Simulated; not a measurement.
# ZrS2, response to strain

Base system: ZrS₂ in the CdI2 type structure (space group P-3m1, No. 164; a = 3.5781 Å, c = 5.5401 Å; layered, stacked along the Cartesian z axis). Axes: x lies along a and z along c of the hexagonal cell.

Strains are applied to the cell and any free atomic positions relax.

Level of theory: DFT with PBEsol-D3(BJ), PAW potentials and a 420 eV plane-wave cutoff, no spin-orbit coupling.

Notes on the quantities. pressure: mean of the normal stresses, compression positive; energy relative to the base: free energy F.

```tsv
case	pressure	hole mass	smallest direct gap	band gap	energy relative to the base
base	0.0 GPa	0.17 mₑ along c, 2.1 mₑ across (at Γ)	1.22 eV	0.29 eV	0 meV/atom
uniaxial strain ε_xx = −3.00 %	2.0 GPa	–	–	zero	+8.8 meV/atom
uniaxial strain ε_xx = −2.50 %	1.63 GPa	2.2 mₑ along x, 1.9 mₑ along y, 0.16 mₑ along z (at Γ)	1.05 eV	0.09 eV	+6.1 meV/atom
uniaxial strain ε_xx = −2.00 %	1.29 GPa	2.3 mₑ along x, 2.0 mₑ along y, 0.16 mₑ along z (at Γ)	1.09 eV	0.13 eV	+3.8 meV/atom
uniaxial strain ε_xx = −1.50 %	0.96 GPa	–	1.12 eV	0.17 eV	+2.1 meV/atom
uniaxial strain ε_xx = −0.50 %	0.30 GPa	2.2 mₑ along x, 2.1 mₑ along y, 0.17 mₑ along z (at Γ)	1.19 eV	0.25 eV	+0.2 meV/atom
uniaxial strain ε_xx = +0.50 %	-0.30 GPa	2.2 mₑ along x, 2.3 mₑ along y, 0.18 mₑ along z (at Γ)	1.19 eV	0.31 eV	+0.2 meV/atom
uniaxial strain ε_xx = +1.00 %	-0.60 GPa	2.2 mₑ along x, 2.3 mₑ along y, 0.18 mₑ along z (at Γ)	1.16 eV	0.33 eV	+0.9 meV/atom
uniaxial strain ε_xx = +1.50 %	-0.90 GPa	2.1 mₑ along x, 2.4 mₑ along y, 0.18 mₑ along z (at Γ)	1.13 eV	0.35 eV	+2.0 meV/atom
uniaxial strain ε_xx = +3.00 %	-1.72 GPa	2.2 mₑ along x, 2.5 mₑ along y, 0.19 mₑ along z (at Γ)	1.06 eV	0.40 eV	+7.9 meV/atom
```

Effective masses come from finite differences of ±0.01 Å⁻¹. No phonon test of stability was made. The final runs are not spin-polarised. Gaps under 0.05 eV, about the width of the smearing, are given as zero. A zero or small gap of ZrS2 can be the functional's error rather than a property of the material.
